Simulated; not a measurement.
Band offsets of ZnS less BeSe at a (001) junction, both in the zinc blende type on the lattice of BeSe, plain interfaces, from a 6/6 superlattice relaxed at PBE. Every level ran on that geometry; hybrids on coarser meshes.

Levels used, each named beside its values: PBE (plane waves to 420 eV, PAW); HSE06 (plane waves to 420 eV, PAW). Geometries and values that name no level are of the first. Scalar-relativistic, without spin–orbit coupling; PBE gaps are too small against experiment. Its k-point mesh 7×7×1, Fermi–Dirac width 0.01 eV. HSE06 ran on meshes of its own (6×6×4, 5×5×1); its edges and gaps are taken over the mesh and over extra points off it, mostly where PBE has its edges.

```json
[
 {"level": "PBE", "valence offset (eV)": "-0.14", "conduction offset (eV)": "-0.79", "alignment": "type II"},
 {"level": "HSE06 edges, PBE line-up", "valence offset (eV)": "___", "conduction offset (eV)": "___", "alignment": "___"},
 {"level": "HSE06", "valence offset (eV)": "___", "conduction offset (eV)": "___", "alignment": "–"}
]
```

Task: Some entries are withheld; supply them.

Result: 
- HSE06 edges, PBE line-up, valence offset (eV): -0.30
- HSE06 edges, PBE line-up, conduction offset (eV): -0.56
- HSE06 edges, PBE line-up, alignment: type II
- HSE06, valence offset (eV): -0.35
- HSE06, conduction offset (eV): -0.61

Against the last row, PBE's valence offset differs by +0.21 eV and its conduction offset by -0.18 eV (PBE less that row).
